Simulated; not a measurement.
Functionals compared on the (111)B surface of zinc-blende InP, P-terminated, SH on every top atom (bottom of the slab: 3 H on 4 bottom sites), in the program (plane waves, PAW). The structure was relaxed with PBE; the other rows are single points on it. Cutoff 420 eV (500 eV for r2SCAN).

Slab: 43 atoms, 15.4 Å thick at the start with caps and adatoms; k 3x3x1, smearing 0.025 eV, dipole-corrected; 8 atoms held, the rest relaxed; no symmetry held; spin-polarised, no spin-orbit, no U. The slab shows no gap on its mesh. The starting moment vanished. It is one candidate, not shown to be the stable structure of the face. These notes are the PBE run's. r2SCAN: The program's check for a lower electronic state was not made.

| functional | work function of the top face (eV) | rough cost of the single point |
|---|---|---|
| PBE | 3.16 | – |
| r2SCAN | … | very roughly 16 core-minutes |

**Question.** What belongs in the gaps?

**Answer.** 
- r2SCAN, work function of the top face (eV): 3.03

The program is a quantum-chemistry and plane-wave code.
